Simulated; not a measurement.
Base system: GeTe (space group R3m, No. 160; layered).

```
CELL_PARAMETERS angstrom
      2.09351     1.20869     3.68680
     -2.09351     1.20869     3.68680
      0.00000    -2.41737     3.68680
ATOMIC_POSITIONS crystal
  Ge 0.23184 0.23184 0.23184
  Te 0.76816 0.76816 0.76816
```

Cartesian axes are those of the cell as printed.

Level of theory: r2SCAN/PAW, spin-orbit coupling left out.

Strains are applied to the cell and any free atomic positions relax; under biaxial strain the out-of-plane vector relaxes too; under stress the whole cell relaxes.

One change was made to it. Results:

```tsv
quantity	base	after
energy relative to the base (free energy F)	0 meV/atom	+49 meV/atom
volume per atom	27.99 Å³	25.99 Å³
```

Problem. Name the change that was made.
A) biaxial strain +0.61 %, plane normal [001], relaxed out of plane
B) isotropic strain −1.38 %
C) isotropic strain −3.39 %
D) uniaxial stress, 2 GPa tension along x
E) uniaxial stress, 5 GPa compression along z

Solution. E, uniaxial stress, 5 GPa compression along z. For comparison, the energy relative to the base in the other runs: biaxial strain +0.61 %, plane normal [001], relaxed out of plane gives +0.6 meV/atom; isotropic strain −1.38 % gives +5.7 meV/atom; isotropic strain −3.39 % gives +37 meV/atom; uniaxial stress, 2 GPa tension along x gives +5.2 meV/atom.

The mesh was chosen for an insulator and is coarse for the gapless case. Stability under load was not tested beyond the relaxation. All final runs are without spin polarisation. No dispersion term is included, though the crystal is made of layers, chains or molecules, so its spacings can come out too wide.
